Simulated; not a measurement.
# KTaO3 under a change: uniaxial strain ε_yy = +4.86 %

Take KTaO$_{3}$ in the cubic perovskite structure (space group Pm-3m, No. 221; a = 3.989 Å) as the base. Axes: x, y, z lie along the cube axes.

The change: the cell is stretched by 4.86 % along y with no lateral relaxation; the atoms keep their centrosymmetric sites, where symmetry makes the forces vanish. A polar shift of Ta against O along y, which such a stretch can favour, was not tried.

The values are results of r2SCAN (plane waves to 500 eV, PAW, no SOC), earlier PAW set, not measurements. Settings: 8×8×8 k-points, 0.05 eV Fermi–Dirac smearing.

```tsv
quantity	base	changed	shift
volume per atom	12.70 Å³	13.31 Å³	+0.617 Å³
space group	Pm-3m (No. 221)	P4/mmm (No. 123)	–
shortest interatomic distance	1.995 Å	1.995 Å	0.000 Å
energy relative to the base (free energy F)	0 meV/atom	+37 meV/atom	+37 meV/atom
pressure (mean of the normal stresses, compression positive)	0.01 GPa	-8.20 GPa	-8.21 GPa
band gap	2.64 eV	2.45 eV	-0.19 eV
gap character	–	indirect, A → Γ	–
smallest direct gap	3.30 eV	3.06 eV	-0.233 eV
stress (xx, yy, zz, yz, xz, xy; compression positive)	–	(-3.59, -17.44, -3.59, 0.00, 0.00, 0.00) GPa	–
```

Final structure:

```
KTaO3
1.0
    3.98928     0.00000     0.00000
    0.00000     4.18316     0.00000
    0.00000     0.00000     3.98928
K Ta O
1 1 3
Direct
  0.00000   0.00000   0.00000
  0.50000   0.50000   0.50000
  0.00000   0.50000   0.50000
  0.50000   0.50000   0.00000
  0.50000   0.00000   0.50000
```

Spin-orbit coupling, missing from the scalar runs, can matter with Ta. Whether these cells are dynamically stable was not tested. k-point labels follow each cell's own Brillouin zone.

The program is a first-principles code.
